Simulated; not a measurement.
Worked sum: formation energy of Ba(VAs)2 (I4/mmm) from the elements

Consider the formation energy of Ba(VAs)2 (I4/mmm) from the elements. Reaction: 2 As (R-3m) + Ba (bcc) + 2 V (bcc) → Ba(VAs)2 (I4/mmm). The sign is products less reactants. The value is per atom of the solid.

Ba(VAs)2 (I4/mmm), 5 atoms in the cell; this is a structure built by hand that this text hasn't matched to a measured one; spin state with PBE: no moments, reached from a start with parallel moments on the V atoms; antiparallel orders weren't compared. Conventional cell: a = 3.830 Å, b = 3.830 Å, c = 13.870 Å, α = 90.00°, β = 90.00°, γ = 90.00°.

Method: PAW, neutral cells at 0 K with nuclei at rest, on structures from PBE+D3(BJ). The program runs with its default PAW set. The runs are scalar-relativistic, without spin-orbit coupling.

Total energies of the cells in eV, at zero smearing width. They compare only within one column; the weights balance every element.

```tsv
cell	atoms	weight	PBE+D3(BJ)
Ba(VAs)2 (I4/mmm)	5	+1	-21492.46001
As (R-3m)	2	−1	-9713.10870
Ba (bcc)	1	−1	-5949.74340
V (bcc)	1	−2	-2913.10824
```

PBE+D3(BJ): (-21492.46001) − (-9713.10870) − (-5949.74340) − 2 × (-2913.10824) = -3.391 eV; dividing by 5 atoms gives -0.68 eV/atom.

What follows from the PBE+D3(BJ) value: A formula unit of Ba(VAs)2 has 5 atoms, so the energy per formula unit is the whole -3.391 eV of the sum above.
